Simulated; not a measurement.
The parent structure is Ag in the fcc (Cu type) structure (space group Fm-3m, No. 225; a = 4.1489 Å; relaxed with 0.1 eV smearing). Axes: x, y, z lie along the cube axes.

Computed with PBE/PAW, scalar-relativistic without spin-orbit coupling, earlier PAW set.

Strains are applied to the cell and any free atomic positions relax; under biaxial strain the out-of-plane vector relaxes too.

One change was made to it. Results:

The pressure goes from zero to -3.2 GPa; the energy goes up by 7.3 meV/atom.

Problem. Which change produced these results?
(A) biaxial strain +4.18 %, plane normal [001], relaxed out of plane
(B) isotropic strain −1.22 %
(C) isotropic strain +1.31 %
(D) tensor shear ε_yz = −2.25 %

Solution. C, isotropic strain +1.31 %. For comparison, the pressure in the other runs: isotropic strain −1.22 % gives 3.7 GPa; biaxial strain +4.18 %, plane normal [001], relaxed out of plane gives -1.2 GPa; tensor shear ε_yz = −2.25 % gives 0.2 GPa.

Stability against distortions was not tested.
